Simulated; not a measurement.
Consider this model of liquid or glassy (it is in mid-quench) hafnium silicate (Hf10Si10O40). The frame is taken from the quench, at a set temperature of 1485 K (mean kinetic temperature of the ramp that ends there 1541 K), run with the CHGNet potential and a short-range wall. O atoms were pushed apart under 1.9 Å during the dynamics, to hinder bonds among them. The volume is set by the preparation, not predicted. It is a model cell: composition and starting density were chosen by hand, and all elements were melted together. The stretch lasted under a few ps.

```yaml
crystal:
  lattice:
    - [9.40660, 0.00000, 0.00000]
    - [0.00000, 9.40660, 0.00000]
    - [0.00000, 0.00000, 9.40660]
  atoms:
    - { symbol: Hf, position: [0.31233, 0.23225, 0.82425] }
    - { symbol: Hf, position: [0.01432, 0.83950, 0.63447] }
    - { symbol: Hf, position: [0.47491, 0.82791, 0.94504] }
    - { symbol: Hf, position: [0.69386, 0.92345, 0.16931] }
    - { symbol: Hf, position: [0.18247, 0.38538, 0.14671] }
    - { symbol: Hf, position: [0.34626, 0.86738, 0.43780] }
    - { symbol: Hf, position: [0.92525, 0.18898, 0.36203] }
    - { symbol: Hf, position: [0.16575, 0.62164, 0.87893] }
    - { symbol: Hf, position: [0.02452, 0.69145, 0.25633] }
    - { symbol: Hf, position: [0.94007, 0.15229, 0.69057] }
    - { symbol: Si, position: [0.74759, 0.77132, 0.50314] }
    - { symbol: Si, position: [0.66966, 0.29313, 0.81709] }
    - { symbol: Si, position: [0.88067, 0.83338, 0.92392] }
    - { symbol: Si, position: [0.39928, 0.34547, 0.52766] }
    - { symbol: Si, position: [0.47015, 0.60911, 0.24262] }
    - { symbol: Si, position: [0.42484, 0.10357, 0.15687] }
    - { symbol: Si, position: [0.60349, 0.01461, 0.65881] }
    - { symbol: Si, position: [0.62001, 0.35973, 0.28442] }
    - { symbol: Si, position: [0.09890, 0.43161, 0.52379] }
    - { symbol: Si, position: [0.55950, 0.57701, 0.68132] }
    - { symbol: O, position: [0.49067, 0.96765, 0.79683] }
    - { symbol: O, position: [0.51506, 0.68947, 0.79798] }
    - { symbol: O, position: [0.71627, 0.81870, 0.96597] }
    - { symbol: O, position: [0.67475, 0.16439, 0.66705] }
    - { symbol: O, position: [0.50833, 0.75528, 0.14664] }
    - { symbol: O, position: [0.22151, 0.81682, 0.63299] }
    - { symbol: O, position: [0.44250, 0.67320, 0.39930] }
    - { symbol: O, position: [0.21456, 0.40706, 0.91625] }
    - { symbol: O, position: [0.71566, 0.82584, 0.33679] }
    - { symbol: O, position: [0.50445, 0.24330, 0.21855] }
    - { symbol: O, position: [0.34351, 0.51536, 0.19822] }
    - { symbol: O, position: [0.13247, 0.15675, 0.75290] }
    - { symbol: O, position: [0.07966, 0.52231, 0.39613] }
    - { symbol: O, position: [0.54003, 0.22563, 0.88770] }
    - { symbol: O, position: [0.11910, 0.51692, 0.68475] }
    - { symbol: O, position: [0.40275, 0.49376, 0.63020] }
    - { symbol: O, position: [0.40103, 0.19322, 0.62653] }
    - { symbol: O, position: [0.82329, 0.06315, 0.25024] }
    - { symbol: O, position: [0.91212, 0.70468, 0.48970] }
    - { symbol: O, position: [0.30076, 0.16473, 0.05138] }
    - { symbol: O, position: [0.08748, 0.58851, 0.09204] }
    - { symbol: O, position: [0.83570, 0.26268, 0.82931] }
    - { symbol: O, position: [0.02979, 0.28445, 0.22412] }
    - { symbol: O, position: [0.62974, 0.46027, 0.78114] }
    - { symbol: O, position: [0.50134, 0.94423, 0.55787] }
    - { symbol: O, position: [0.35213, 0.01268, 0.28973] }
    - { symbol: O, position: [0.78740, 0.34857, 0.30152] }
    - { symbol: O, position: [0.55363, 0.36735, 0.45044] }
    - { symbol: O, position: [0.52741, 0.00943, 0.07222] }
    - { symbol: O, position: [0.94876, 0.69503, 0.82198] }
    - { symbol: O, position: [0.93092, 0.80889, 0.09279] }
    - { symbol: O, position: [0.99075, 0.02913, 0.53026] }
    - { symbol: O, position: [0.96299, 0.31606, 0.55454] }
    - { symbol: O, position: [0.60706, 0.50847, 0.20541] }
    - { symbol: O, position: [0.23665, 0.33124, 0.45794] }
    - { symbol: O, position: [0.17008, 0.80951, 0.30325] }
    - { symbol: O, position: [0.26727, 0.80626, 0.93034] }
    - { symbol: O, position: [0.66295, 0.64672, 0.56059] }
    - { symbol: O, position: [0.75015, 0.89427, 0.61841] }
    - { symbol: O, position: [0.93153, 0.96537, 0.82113] }
```

These are PBE, scalar-relativistic without spin-orbit coupling (plane waves to 420 eV, PAW) values and carry that method's errors. Sampling: the zone centre alone; Fermi-Dirac width 0.1 eV; no spin polarisation.

Question: What static pressure (without the ions' kinetic part) does the frame have on this sampling and cutoff?

Answer: 5.35 GPa

Question: Predict the force on each atom.

Answer: 
```json
[
 {"atom": "Hf1", "Fx": "1.20", "Fy": "-0.92", "Fz": "1.06"},
 {"atom": "Hf2", "Fx": "1.31", "Fy": "-1.32", "Fz": "0.17"},
 {"atom": "Hf3", "Fx": "-1.07", "Fy": "-0.88", "Fz": "-2.01"},
 {"atom": "Hf4", "Fx": "2.29", "Fy": "-1.57", "Fz": "-2.33"},
 {"atom": "Hf5", "Fx": "2.64", "Fy": "1.53", "Fz": "-2.24"},
 {"atom": "Hf6", "Fx": "-0.77", "Fy": "-2.51", "Fz": "1.15"},
 {"atom": "Hf7", "Fx": "-0.72", "Fy": "1.65", "Fz": "0.65"},
 {"atom": "Hf8", "Fx": "-1.24", "Fy": "0.05", "Fz": "-1.31"},
 {"atom": "Hf9", "Fx": "-1.68", "Fy": "0.59", "Fz": "2.05"},
 {"atom": "Hf10", "Fx": "0.19", "Fy": "1.11", "Fz": "3.03"},
 {"atom": "Si11", "Fx": "1.33", "Fy": "0.79", "Fz": "-3.45"},
 {"atom": "Si12", "Fx": "0.53", "Fy": "0.73", "Fz": "-2.73"},
 {"atom": "Si13", "Fx": "1.33", "Fy": "-2.19", "Fz": "0.41"},
 {"atom": "Si14", "Fx": "0.42", "Fy": "-0.83", "Fz": "1.95"},
 {"atom": "Si15", "Fx": "2.17", "Fy": "3.23", "Fz": "-0.17"},
 {"atom": "Si16", "Fx": "-4.00", "Fy": "2.46", "Fz": "2.34"},
 {"atom": "Si17", "Fx": "-0.78", "Fy": "-1.91", "Fz": "4.28"},
 {"atom": "Si18", "Fx": "-0.65", "Fy": "-1.05", "Fz": "1.60"},
 {"atom": "Si19", "Fx": "0.90", "Fy": "-1.42", "Fz": "6.51"},
 {"atom": "Si20", "Fx": "-1.93", "Fy": "-0.58", "Fz": "-0.34"},
 {"atom": "O21", "Fx": "2.10", "Fy": "2.33", "Fz": "-0.69"},
 {"atom": "O22", "Fx": "-0.58", "Fy": "-0.28", "Fz": "-0.21"},
 {"atom": "O23", "Fx": "-1.34", "Fy": "1.33", "Fz": "-0.24"},
 {"atom": "O24", "Fx": "1.89", "Fy": "1.34", "Fz": "-0.90"},
 {"atom": "O25", "Fx": "-0.08", "Fy": "-0.89", "Fz": "0.94"},
 {"atom": "O26", "Fx": "-1.44", "Fy": "0.58", "Fz": "-1.66"},
 {"atom": "O27", "Fx": "-0.80", "Fy": "1.55", "Fz": "0.29"},
 {"atom": "O28", "Fx": "0.70", "Fy": "0.16", "Fz": "1.59"},
 {"atom": "O29", "Fx": "0.12", "Fy": "-2.32", "Fz": "3.92"},
 {"atom": "O30", "Fx": "1.36", "Fy": "0.29", "Fz": "0.20"},
 {"atom": "O31", "Fx": "-3.08", "Fy": "-2.30", "Fz": "-0.98"},
 {"atom": "O32", "Fx": "1.08", "Fy": "0.31", "Fz": "0.88"},
 {"atom": "O33", "Fx": "-1.14", "Fy": "3.71", "Fz": "-5.96"},
 {"atom": "O34", "Fx": "-2.57", "Fy": "0.18", "Fz": "2.01"},
 {"atom": "O35", "Fx": "-0.01", "Fy": "-0.63", "Fz": "-1.88"},
 {"atom": "O36", "Fx": "1.06", "Fy": "-0.44", "Fz": "-0.03"},
 {"atom": "O37", "Fx": "-0.57", "Fy": "2.84", "Fz": "-0.14"},
 {"atom": "O38", "Fx": "-1.27", "Fy": "-0.97", "Fz": "-1.35"},
 {"atom": "O39", "Fx": "0.23", "Fy": "2.10", "Fz": "-0.03"},
 {"atom": "O40", "Fx": "-1.02", "Fy": "1.24", "Fz": "-0.35"},
 {"atom": "O41", "Fx": "1.20", "Fy": "-2.82", "Fz": "-2.02"},
 {"atom": "O42", "Fx": "-0.09", "Fy": "1.74", "Fz": "2.86"},
 {"atom": "O43", "Fx": "1.16", "Fy": "-0.80", "Fz": "-0.95"},
 {"atom": "O44", "Fx": "2.19", "Fy": "-2.31", "Fz": "0.12"},
 {"atom": "O45", "Fx": "-2.54", "Fy": "-1.81", "Fz": "-5.88"},
 {"atom": "O46", "Fx": "1.21", "Fy": "1.41", "Fz": "-0.92"},
 {"atom": "O47", "Fx": "0.34", "Fy": "-1.78", "Fz": "0.82"},
 {"atom": "O48", "Fx": "-0.60", "Fy": "-0.32", "Fz": "-0.96"},
 {"atom": "O49", "Fx": "2.02", "Fy": "-0.81", "Fz": "-1.04"},
 {"atom": "O50", "Fx": "1.12", "Fy": "1.92", "Fz": "0.72"},
 {"atom": "O51", "Fx": "-0.16", "Fy": "1.37", "Fz": "0.21"},
 {"atom": "O52", "Fx": "-0.09", "Fy": "-1.14", "Fz": "-2.23"},
 {"atom": "O53", "Fx": "0.66", "Fy": "0.63", "Fz": "-1.32"},
 {"atom": "O54", "Fx": "-0.05", "Fy": "1.14", "Fz": "-0.19"},
 {"atom": "O55", "Fx": "0.59", "Fy": "0.33", "Fz": "0.33"},
 {"atom": "O56", "Fx": "0.77", "Fy": "0.57", "Fz": "1.08"},
 {"atom": "O57", "Fx": "-1.15", "Fy": "-2.31", "Fz": "0.04"},
 {"atom": "O58", "Fx": "-2.58", "Fy": "-3.72", "Fz": "1.61"},
 {"atom": "O59", "Fx": "-0.28", "Fy": "2.35", "Fz": "1.60"},
 {"atom": "O60", "Fx": "0.14", "Fy": "-0.72", "Fz": "0.09"}
]
```
(forces in eV/Å)
